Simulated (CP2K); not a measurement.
Band structure of AuZn (P1, 2 atoms in the cell).

```
AuZn
1.0
    3.15000     0.00000     0.00000
    0.00000     3.15000     0.00000
    0.00000     0.00000     3.15000
Zn Au
1 1
Direct
  0.48681   0.49682   0.49617
  0.01319   0.00318   0.00383
```

Method of the run: CP2K 2026.2 with PBE, GPW, DZVP-MOLOPT-SR-GTH basis, GTH-PBE potentials (GTH_POTENTIALS).

Settings: CUTOFF = 600 Ry; REL_CUTOFF = 50 Ry; SMEAR/METHOD = GAUSSIAN; SIGMA = 0.2 eV; KPOINTS/SCHEME = MONKHORST-PACK 8 8 8; GAMMA_CENTERED = T; XC_FUNCTIONAL = PBE; Zn/BASIS_SET = DZVP-MOLOPT-SR-GTH; Zn/POTENTIAL = GTH-PBE-q12; Au/BASIS_SET = DZVP-MOLOPT-SR-GTH; Au/POTENTIAL = GTH-PBE-q11; METHOD = GPW; EPS_DEFAULT = 1e-11; EXTRAPOLATION = USE_GUESS.

The starting cell has typed, rounded lattice constants, without a prior relaxation at this level. Its atoms were displaced at random from the sites of space group no. 221. Spin-orbit coupling is off. Values carry the incompleteness of an atom-centred basis.

Levels in eV from the Fermi level, bands 8 to 13:
| point | 8 | 9 | 10 | 11 | 12 | 13 |
|---|---|---|---|---|---|---|
| Γ | -5.46 | -3.78 | -3.78 | -3.77 | 5.32 | 5.32 |
| X | -5.41 | -4.95 | -4.91 | -3.93 | -2.41 | 11.44 |
| M | -4.11 | -4.11 | -3.22 | -1.89 | -1.87 | 0.90 |
| R | -6.45 | -3.18 | -3.17 | 1.86 | 3.64 | 3.94 |

Bands cross the Fermi level along this path, so the cell is metallic at this level.

Higher empty bands are left out: an atom-centred basis made for the valence describes them poorly.
